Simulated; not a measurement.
Start of a relaxation of Sc-slab on WSe2 (a run towards one local minimum of the spacing) (WSe2 trigonal-prismatic (1H); facing atoms over hollows or bridges; layers strained to one cell):

```xyz
7
Lattice="3.2855 0.0000 0.0000 -1.6427 2.8453 0.0000 0.0000 0.0000 31.9100" Properties=species:S:1:pos:R:3 pbc="T T T"
Se     1.6427     0.9484     9.0000
W      0.0000     1.8969    10.6800
Se     1.6427     0.9484    12.3600
Sc     0.0000     1.8969    15.2600
Sc     1.6427     0.9484    17.8100
Sc     0.0000     1.8969    20.3600
Sc     1.6427     0.9484    22.9100
```

The numbers are results of PBE+D3(BJ) (plane waves to 420 eV, PAW), not measurements. Spin–orbit coupling is left out. Its k-point mesh 15×15×1, Fermi–Dirac width 0.05 eV. A dipole correction is on.

Held fixed: the whole cell; x and y of atoms 6, 7 are held; free forces relaxed under 0.012 eV/Å.

Problem. What does it relax into, and how much energy is released?

Solution. The energy falls by 0.498 eV, and the end has space group P3m1, which the start had and the run cannot lower; the largest move of an atom within the cell is 0.547 Å (Se3).

```xyz
7
Lattice="3.2855 0.0000 0.0000 -1.6427 2.8453 0.0000 0.0000 0.0000 31.9100" Properties=species:S:1:pos:R:3 pbc="T T T"
Se     1.6427     0.9484     9.4596
W      0.0000     1.8969    11.1374
Se     1.6427     0.9484    12.9067
Sc     0.0000     1.8969    14.9087
Sc     1.6427     0.9484    17.4652
Sc     0.0000     1.8969    20.0094
Sc     1.6427     0.9484    22.4931
```
